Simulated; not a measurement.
Defect migration in K2GeF6 (P6_3mc): interstitial Cu, charge state +1. All values below come from PBE, PAW (plane waves to 420 eV).

Cell of 72 host sites held at the relaxed PBE lattice; the Γ point alone; Fermi-Dirac width 0.01 eV, spin-restricted; finite-size errors left in. Static, classical nuclei. The charge state is imposed; whether it is stable for some Fermi level was not computed. Sites that were not tried may lie lower.

Barriers: single points on a 2×2×2 k-point mesh shifted by half a step along c at the bands' geometries.

The step: several atoms move together, Cu the farthest (a rearrangement that moves the defect's centre by under 1 Å); the atom moves 0.96 Å along (0.16, 0.16, 0.00) of the unit cell; the moving atom starts with neighbours 2 F at 1.90, F at 2.37, F at 2.39 Å and ends with 2 F at 1.90, F at 2.37, F at 2.39 Å.

**Question.** Estimate the migration barrier of this step that PBE, PAW returns for this input.

**Answer.** 0.073 eV, the same both ways. At the saddle the moving atom has neighbours F at 1.98, 2 F at 2.06, 2 F at 2.47 Å. The saddle point's order was not checked, and it lies on a symmetry element of the cell, where a band can be held.
